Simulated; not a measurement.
## CaB6, response to strain

Base system: CaB$_{6}$ (space group Pm-3m, No. 221).

```
CELL_PARAMETERS angstrom
      4.14779     0.00000     0.00000
      0.00000     4.14779     0.00000
      0.00000     0.00000     4.14779
ATOMIC_POSITIONS crystal
  Ca 0.00000 0.00000 0.00000
  B  0.20178 0.50000 0.50000
  B  0.79822 0.50000 0.50000
  B  0.50000 0.20178 0.50000
  B  0.50000 0.79822 0.50000
  B  0.50000 0.50000 0.20178
  B  0.50000 0.50000 0.79822
```

Cartesian axes are those of the cell as printed.

Strains are applied to the cell and any free atomic positions relax.

Levels (PAW): PBE (420 eV, scalar-relativistic without spin-orbit coupling); PBEsol (420 eV, without spin-orbit coupling).

The base cell above is that of PBE; each level relaxes its own structures.

Notes on the quantities. energy relative to the base: free energy F.

```csv
case,"energy relative to the base, PBE","energy relative to the base, PBEsol"
uniaxial strain ε_yy = −4.33 %,+28 meV/atom,+28 meV/atom
uniaxial strain ε_yy = −0.49 %,+0.3 meV/atom,+0.3 meV/atom
"strain tensor (xx, yy, zz, yz, xz, xy) = (−0.99, −1.07, −0.60, +0.15, +0.64, +0.08) %",+3.8 meV/atom,+3.8 meV/atom
"strain tensor (xx, yy, zz, yz, xz, xy) = (−1.62, −0.61, +0.67, +0.54, −0.59, −0.25) %",+5.2 meV/atom,+5.2 meV/atom
```

The two levels differ by at most about 0.3 meV/atom. They put the cases in the same order.

A case with no gap was solved on a k-mesh chosen for an insulator, which is coarse for it. No phonon test of stability was made. All final runs are without spin polarisation.
